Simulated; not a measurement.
**zinc-blende BN: the defect N vacancy + 1 H**

Calculation: PBE, PAW (plane waves to 420 eV). A 2×2×2 supercell of 64 sites was used; the energies come from a 2×2×2 shifted sampling of its zone. Sites at the start: the N site; 1 H on the vacancy's neighbours. Finite-size correction: monopole term and site-potential alignment. Dielectric constants: PBE linear response of the host. Host gap at this level: 4.46 eV. A cell of this size leaves errors of a few tenths of an eV. Levels are measured in PBE's own, too narrow, gap. Spin–orbit coupling is left out. Each state is the lowest found from its start.

Formation energies E_f are given with the Fermi level at the valence-band maximum. Chemical conditions: N-rich (Δμ(N) = 0.00 eV, Δμ(H) = -0.34 eV, bounded by NH3 molecule; only phases computed here count, gases as isolated molecules at 0 K). Reference phases: H: H2 molecule in a box, N: N2 molecule in a box.

```
charge         moment (μB)  largest move off a lattice site (Å)  image correction with alignment (eV)  E_f, N-rich (eV)
------  ------------------  -----------------------------------  ------------------------------------  ----------------
+2      not spin-polarised                                 0.25                                  0.77              3.06
+1                     1.0                                 0.18                                  0.07              5.35
0       not spin-polarised                                 0.21                                  0.00              7.97
−1                     1.0                                 0.33                                  0.56             12.23
```

Transition levels above the valence-band maximum: ε(+2/+1) = 2.29 eV; ε(+1/0) = 2.62 eV; ε(0/−1) = 4.26 eV. On the lower envelope of the bound states, inside the gap: (+2/+1) at 2.29 eV; (+1/0) at 2.62 eV; (0/−1) at 4.26 eV.
